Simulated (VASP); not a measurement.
**MoSe2: energy against strain**

MoSe2 (2H layered, P6_3/mmc, 22.339 Å³/atom and stress up to 0.25 GPa in the relaxed cell, c along z) under a strain ε along c (axis z), the other axes held. PBE in VASP (plane waves, PAW), 480 eV, 12×12×4 Γ-centred mesh, Gaussian smearing 0.05 eV; ions are relaxed, or left where forces stay under 0.02 eV/Å, within the symmetry of each cell. Against the start cell, which lies near the measured one, the relaxed cell differs by 10.6 % in volume and 8.6 % in c; the values below rest on it. That relaxation stopped short of the minimum along c: the energy is still falling at ε = +3 %, so the cell at zero strain (energy E0) is compressed against PBE's own equilibrium.

Here s stands for strain and y for E less E0.

```csv
strain (%),E less E0 (meV/atom)
-1.50,0.99
-1.00,0.62
-0.50,0.29
0.00,0.00
0.50,-0.26
1.00,-0.48
1.50,-0.68
3.00,?
```

The 7 complete rows are fitted with a parabola, y against s. Least squares gives y = -0.001 - 0.5543·s + 0.0695·s². Residuals (row less fit): 0.003, -0.003, -0.004, 0.001, 0.001, 0.006, -0.004; standard error 0.004 (degrees of freedom: 4). Twice the quadratic coefficient over the volume, 2 × 0.0695 meV × 10⁴ × 0.1602 / 22.339 Å³, is the elastic constant C33 = 10.0 ± 0.3 GPa (± standard error of the fit, which holds the terms cut off). This is the stiffness at this still compressed c, not PBE's equilibrium value: the curve softens markedly as c grows.

Estimate the missing y (s = 3.00); what did the run itself give?

y = -0.001 - 0.5543 × 3.0 + 0.0695 × 3.0² = -1.038 meV/atom. The calculation gives -1.12 meV/atom, 0.082 meV/atom below the prediction (3.9 % of the range of y in the table). The row lies outside the fitted rows, so this is an extrapolation. The scatter of the fitted rows lies at the last printed digit.

A polynomial of degree 3 through the 12 other runs of the series gives -1.13 there, so most of the miss is curvature that the fit leaves out. For MoSe2: without a dispersion term in the relaxation, distances and binding between the weakly bound layers, chains or molecules are unreliable, and so is what depends on them. Rows are the converged runs of the series near zero and its far end, less any whose ions stayed unrelaxed beside relaxed ones; series whose fitted rows scatter by over a few per cent of the range, as at a crossing or softening among them, aren't shown in this form. Most that stay on the fit to the last digits aren't either.
